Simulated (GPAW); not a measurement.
# A short convergence ladder for CaSi (Cmcm, 4 atoms in the cell)

```yaml
crystal:
  lattice:
    - [2.28886, -5.37240, 0.00000]
    - [2.28886, 5.37240, 0.00000]
    - [0.00000, 0.00000, 3.92493]
  atoms:
    - { symbol: Ca, position: [0.13851, 0.86149, 0.25000] }
    - { symbol: Ca, position: [0.86149, 0.13851, 0.75000] }
    - { symbol: Si, position: [0.43155, 0.56845, 0.25000] }
    - { symbol: Si, position: [0.56845, 0.43155, 0.75000] }
```

Base method: LDA (Perdew-Wang 92), GPAW PAW datasets LDA (gpaw-data 1.0.1) (plane waves; GPAW).

Base settings: mode = pw; ecut = 600 eV; xc = LDA; kpts = 4 4 4; mesh shift (steps) = 0 0 0; occupations.name = fermi-dirac; occupations.width = 0.1 eV; nbands = -12; convergence.forces = 0.001 eV/Å; symmetry.symmorphic = false.

**The force threshold of a relaxation**

On CaSi (Cm, 4 atoms in the cell): one atom moved by 0.15 angstrom.

In this ladder: convergence.density = 1e-05 e/electron; optimizer = BFGS.

The mesh stays at the base's, so the ladder's end is converged at best in this setting alone.

Only quantities that move along the ladder and can be compared are tabulated.

| fmax | largest force left (eV/Å) | relaxation steps |
|---|---|---|
| 0.2 eV/Å | 0.0291 | 4 |
| 0.1 eV/Å | 0.0291 | 4 |
| 0.05 eV/Å | 0.0291 | 4 |
| 0.03 eV/Å | 0.0291 | 4 |
| 0.02 eV/Å | 0.0153 | 8 |
| 0.01 eV/Å | 0.0098 | 9 |
| 0.005 eV/Å | 0.0047 | 11 |
| 0.002 eV/Å | 0.0006 | 13 |
| 0.001 eV/Å | 0.0006 | 13 |

Coarsest fmax that holds the largest force left within 0.02 eV/Å of the last step, with all finer ones: 0.02 eV/Å; the step before is off by 0.028 eV/Å.

On the base run: the starting cell comes from a database of computed structures (which also holds hypothetical and non-ambient phases and stackings), without a prior relaxation at this level. Its lattice was rescaled by up to half a per cent. In the base run, with a pressure of about -4 GPa the cell is away from its equilibrium volume at this level. Without a gap this mesh is coarse (it stands for a supercell whose shortest vector is 16 Å).
